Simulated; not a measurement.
## A computed series for PbTiO3: response to strain

Base system: PbTiO$_{3}$ (space group P4mm, No. 99; a = 3.860 Å, c = 4.260 Å). Axes: x, y, z lie along a, b, c of the conventional cell.

Strains are applied to the cell and any free atomic positions relax.

Levels (PAW): PBEsol (420 eV, scalar-relativistic without spin-orbit coupling); r2SCAN (500 eV, no spin-orbit coupling); HSE06 (420 eV, spin-orbit coupling left out).

Band gaps by level, all at the geometries relaxed with PBEsol:

| case | PBEsol | r2SCAN | HSE06 |
|---|---|---|---|
| base | 1.70 eV | 2.05 eV | 2.93 eV |
| isotropic strain +1.93 % | 1.79 eV | 2.15 eV | 3.07 eV |
| uniaxial strain ε_xx = −3.93 % | 1.58 eV | 1.93 eV | 2.78 eV |
| strain tensor (xx, yy, zz, yz, xz, xy) = (+0.55, −0.29, +0.36, −1.69, −0.80, −0.05) % | 1.73 eV | 2.08 eV | 2.96 eV |

Single points use the geometry relaxed with PBEsol. HSE06 was sampled on its mesh, a few special points and the semilocal edge points, so its gap is an upper bound. Spin-orbit coupling, missing from the scalar runs, can matter with Pb. Stability against distortions was not tested. The final runs are not spin-polarised.
